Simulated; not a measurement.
Data:

```
LaCuSeO
1.0
    3.98129     0.00000     0.00000
    0.00000     4.01623     0.00000
    0.00000     0.00000     8.63667
La Cu Se O
2 2 2 2
Direct
  0.00000   0.50000   0.85666
  0.50000   0.00000   0.14334
  0.50000   0.50000   0.50042
  0.00000   0.00000   0.49958
  0.00000   0.50000   0.33105
  0.50000   0.00000   0.66895
  0.50000   0.50000   0.00051
  0.00000   0.00000   0.99949
```

No spin polarisation.

The values are results of PBEsol (plane waves to 420 eV, PAW, no spin-orbit coupling), not measurements. k-mesh 8×8×4 (Γ-centred); smearing 0.05 eV (Fermi–Dirac).

Task: Predict the gap character, band gap, pressure and hole mass.

Result: The gap character comes out as direct at Γ. The band gap comes out as 1.39 eV, the pressure (mean of the normal stresses, compression positive) comes out as 0.86 GPa and the hole mass is 0.22 mₑ along x, 2.0 mₑ along y, 1.5 mₑ along z (at Γ).

The cells carry an imposed strain or load. Masses are band curvatures over ±0.01 Å⁻¹ around the edge. Stability against distortions was not tested. No Hubbard U is applied. The final runs are not spin-polarised. The cell was made from LaCuSeO (space group P4/nmm, No. 129) by this change: uniaxial strain ε_xx = −0.87 %.

The program is a first-principles code.
